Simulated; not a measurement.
Surface energy of the (332) surface of fcc Ag in its 1x1 cell, outermost plane spacing 0.44 Å in the ideal cut, worked from total energies, which count from the potentials' own zero.

The numbers are results of PBE (plane waves to 420 eV, PAW), not measurements.

Model: 24-atom slab, 10.2 Å thick at the start (thin: gaps and levels are the slab's own), 13x3x1 mesh, Fermi-Dirac 0.1 eV, dipole correction, all atoms relaxed; held to the start's symmetry, so lower structures may exist; no spin, no spin-orbit, no U.

| quantity | value |
|---|---|
| slab, Ag24 | -182169.2148 eV |
| bulk cell, Ag, on the slab's in-plane mesh | -7590.5546 eV |
| area of one face | 40.360 Å² |

What surface energy follows, as the mean over the slab's two faces?

the slab holds N = 24 bulk cells, so E(slab) − N·E(bulk) = 4.097 eV. Divided by 2A = 80.72 Å² this is 50.8 meV/Å², and with 1 eV/Å² = 16.02 J/m², γ = 0.81 J/m².
